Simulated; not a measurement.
Cubic perovskite CsCdF₃, treated with PBEsol (PAW).

Settings: plane-wave cutoff 500 eV, 10×10×10 k mesh, Fermi–Dirac smearing 0.05 eV, scalar-relativistic PAW data made under PBE.

Cell (relaxed at this level):

```yaml
crystal:
  lattice:
    - [4.46108, 0.00000, 0.00000]
    - [0.00000, 4.46108, 0.00000]
    - [0.00000, 0.00000, 4.46108]
  atoms:
    - { symbol: Cs, position: [0.00000, 0.00000, 0.00000] }
    - { symbol: Cd, position: [0.50000, 0.50000, 0.50000] }
    - { symbol: F, position: [0.50000, 0.00000, 0.50000] }
    - { symbol: F, position: [0.00000, 0.50000, 0.50000] }
    - { symbol: F, position: [0.50000, 0.50000, 0.00000] }
```

Problem. Estimate the band gap that the calculation returns.

Solution. 
- band gap = 3.23 eV (on the SCF k mesh)

Note: the relaxation could not lower the start's symmetry, so the cell can be a saddle point above a distorted one.

Spin–orbit coupling is not included.

The computed numbers hold no vibrational or temperature effects.

The result took roughly 70 core-seconds.
